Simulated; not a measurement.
H2 on monolayer 1H MoS2, one in a 3x3 cell, energies for each (79.0 Å²). Energies are against H2(g), without zero-point or thermal terms; each row is named by its start.

Host crystal: monolayer 1H MoS2, with a band gap (PBE, scalar-relativistic without spin-orbit coupling).

Calculation: PBE with D3(BJ) dispersion (plane waves to 420 eV, PAW).

Set-up: 29 atoms; mesh 2x2x1; 0.01 eV smearing; dipole correction on; 1 atoms held, the rest relaxed; each run with such symmetry as its start has; no spin, no spin-orbit, no U.

A negative adsorption energy means that the adsorbate is more stable on the surface than in its reference. Starts that drift may end in the same place. Heights count from the host atoms within 0.3 Å of the top one.

```
starting site            E_ads (eV)  height (Å)  nearest host atom (Å)                     bonded to  change of the vacuum step (eV)  lateral drift (Å)
-----------------------  ----------  ----------  ---------------------  ----------------------------  ------------------------------  -----------------
top S                         -0.04        3.43                 S 3.46  none within bonding distance                           -0.01                0.1
over Mo at depth 1.6 Å        -0.06        2.92                 S 3.28  none within bonding distance                           -0.01                0.1
hollow S-S-S                  -0.06        3.03                 S 3.37  none within bonding distance                           -0.01                0.1
bridge S-S (span 3.2 Å)       -0.06        2.78                 S 3.12  none within bonding distance                           -0.01                1.1
```
